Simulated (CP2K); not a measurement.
**CP2K run on ZnS (P6_3mc, 8 atoms in the cell): self-consistent single point**

Method of the run: PBE, GPW, DZVP-MOLOPT-SR-GTH basis, GTH-PBE potentials (GTH_POTENTIALS) in CP2K.

Input:

```
&GLOBAL
  PROJECT scf
  RUN_TYPE ENERGY_FORCE
  PRINT_LEVEL LOW
&END GLOBAL
&FORCE_EVAL
  METHOD Quickstep
  STRESS_TENSOR ANALYTICAL
  &DFT
    BASIS_SET_FILE_NAME BASIS_MOLOPT
    POTENTIAL_FILE_NAME GTH_POTENTIALS
    &QS
      METHOD GPW
      EPS_DEFAULT 1E-11
    &END QS
    &MGRID
      CUTOFF 600
      REL_CUTOFF 60
      NGRIDS 5
    &END MGRID
    &SCF
      SCF_GUESS ATOMIC
      EPS_SCF 1E-6
      MAX_SCF 100
      ADDED_MOS 12
      &DIAGONALIZATION
        ALGORITHM STANDARD
      &END DIAGONALIZATION
      &MIXING
        METHOD BROYDEN_MIXING
        ALPHA 0.4
        NBUFFER 10
      &END MIXING
    &END SCF
    &KPOINTS
      SCHEME MONKHORST-PACK 7 7 2
      GAMMA_CENTERED T
    &END KPOINTS
    &XC
      &XC_FUNCTIONAL PBE
      &END XC_FUNCTIONAL
    &END XC
    &PRINT
      &MO
        EIGENVALUES T
        OCCUPATION_NUMBERS T
        NDIGITS 8
        FILENAME mo
        &EACH
          QS_SCF 0
        &END EACH
        ADD_LAST NUMERIC
      &END MO
      &MULLIKEN OFF
      &END MULLIKEN
    &END PRINT
  &END DFT
  &SUBSYS
    &CELL
      ABC 3.80895000 3.80894960 12.45260000
      ALPHA_BETA_GAMMA 90.00000000 90.00000000 120.00000347
      PERIODIC XYZ
    &END CELL
    &COORD
      SCALED
      Zn       0.66666700     0.33333300     0.74993000
      Zn       0.33333300     0.66666700     0.24993000
      Zn       0.00000000     0.00000000     0.50000000
      Zn       0.00000000     0.00000000     0.00000000
      S        0.66666700     0.33333300     0.93773000
      S        0.33333300     0.66666700     0.43773000
      S        0.00000000     0.00000000     0.68734000
      S        0.00000000     0.00000000     0.18734000
    &END COORD
    &KIND Zn
      BASIS_SET DZVP-MOLOPT-SR-GTH
      POTENTIAL GTH-PBE-q12
    &END KIND
    &KIND S
      BASIS_SET DZVP-MOLOPT-SR-GTH
      POTENTIAL GTH-PBE-q6
    &END KIND
  &END SUBSYS
  &PRINT
    &FORCES ON
    &END FORCES
    &STRESS_TENSOR ON
    &END STRESS_TENSOR
  &END PRINT
&END FORCE_EVAL
```

Output, abridged:

```
 GLOBAL| Method name                                                        CP2K
 GLOBAL| Project name                                                        scf
 GLOBAL| Run type                                                   ENERGY_FORCE

 TOTAL NUMBERS AND MAXIMUM NUMBERS

  Total number of            - Atomic kinds:                                   2
                             - Atoms:                                          8
                             - Shell sets:                                     8
                             - Shells:                                        48
                             - Primitive Cartesian functions:                 40
                             - Cartesian basis functions:                    176
                             - Spherical basis functions:                    152

  Maximum angular momentum of- Orbital basis functions:                        3
                             - Local part of the GTH pseudopotential:          0
                             - Non-local part of the GTH pseudopotential:      4

 SCF PARAMETERS         Density guess:                                    ATOMIC
                        max_scf:                                             100
                        max_diis:                                              4
                        eps_scf:                                        1.00E-06
                        eps_diis:                                       1.00E-01
                        eps_eigval:                                     1.00E-05
                        level_shift [a.u.]:                             0.000000
                        added MOs                                        12    0
                        Mixing method:                            BROYDEN_MIXING
                                                charge density mixing in g-space
                        No outer SCF

 Extrapolation method: initial_guess

 Number of electrons:                                                         72
 Number of occupied orbitals:                                                 36
 Number of molecular orbitals:                                                48

 Number of orbital functions:                                                152
 Number of independent orbital functions:                                    152

 SCF WAVEFUNCTION OPTIMIZATION

  Step     Update method      Time    Convergence         Total energy    Change
     1 NoMix/Diag. 0.40E+00      -     1.63285751      -283.5240498498 -2.84E+02
     2 Broy./Diag. 0.40E+00      -     0.09593723      -282.9298616638  5.94E-01
     3 Broy./Diag. 0.40E+00      -     0.02343182      -282.9807445591 -5.09E-02
     4 Broy./Diag. 0.40E+00      -     0.00754816      -283.2107847303 -2.30E-01
     5 Broy./Diag. 0.40E+00      -     0.00362845      -283.2306428823 -1.99E-02
     6 Broy./Diag. 0.40E+00      -     0.00019305      -283.1964603555  3.42E-02
     7 Broy./Diag. 0.40E+00      -     0.00014133      -283.1936113582  2.85E-03
     8 Broy./Diag. 0.40E+00      -     0.00002080      -283.1940340637 -4.23E-04
     9 Broy./Diag. 0.40E+00      -     0.00000469      -283.1942076462 -1.74E-04
    10 Broy./Diag. 0.40E+00      -     0.00000051      -283.1942187678 -1.11E-05

  *** SCF run converged in    10 steps ***

  Electronic density on regular grids:        -71.9999999907        0.0000000093
  Core density on regular grids:               71.9999999993       -0.0000000007
  Total charge density on r-space grids:        0.0000000086
  Total charge density g-space grids:           0.0000000086

  Overlap energy of the core charge distribution:               0.00000000651690
  Self energy of the core charge distribution:               -415.31939091414665
  Core Hamiltonian energy:                                    123.64833093621245
  Hartree energy:                                              53.66942700263198
  Exchange-correlation energy:                                -45.19258579906250

  Total energy:                                              -283.19421876784781

 ENERGY| Total FORCE_EVAL ( QS ) energy [hartree]           -283.194217904346488

 FORCES| Atomic forces [hartree/bohr]
 FORCES|   Atom     x               y               z               |f|
 FORCES|      1 -4.58660204E-07  2.50700982E-07  1.81189623E-04   1.81190377E-04
 FORCES|      2  4.58660141E-07 -2.50803092E-07  1.81189863E-04   1.81190617E-04
 FORCES|      3 -2.45173377E-07  1.26835294E-07  2.39219405E-04   2.39219564E-04
 FORCES|      4  2.45173381E-07 -1.26596545E-07  2.39219572E-04   2.39219731E-04
 FORCES|      5 -2.72838332E-07  1.38303738E-07 -2.96564416E-04   2.96564574E-04
 FORCES|      6  2.72838331E-07 -1.38404595E-07 -2.96564401E-04   2.96564559E-04
 FORCES|      7  2.43071821E-07 -1.26575979E-07 -2.16062500E-04   2.16062674E-04
 FORCES|      8 -2.43071824E-07  1.26540110E-07 -2.16062462E-04   2.16062636E-04
 FORCES| Sum    -6.37881239E-14 -8.66160374E-14 -1.84435318E-04
 FORCES| Total atomic force                                       1.84435318E-04

 STRESS| Analytical stress tensor [bar]
 STRESS|                        x                   y                   z
 STRESS|      x        2.64646199976E+04  -2.58930378469E+00  -3.75166030437E-10
 STRESS|      y       -2.58930378469E+00   2.64617938233E+04   6.65858156022E-05
 STRESS|      z       -3.75166030437E-10   6.65858156022E-05   2.64330914727E+04
 STRESS| 1/3 Trace                                             2.64531684312E+04
```

The run converged in 10 iterations.

The starting cell comes from a database of computed structures (which also holds hypothetical and non-ambient phases and stackings), without a prior relaxation at this level. Values carry the incompleteness of an atom-centred basis.

Cost on one core of a shared machine: roughly 60 s.
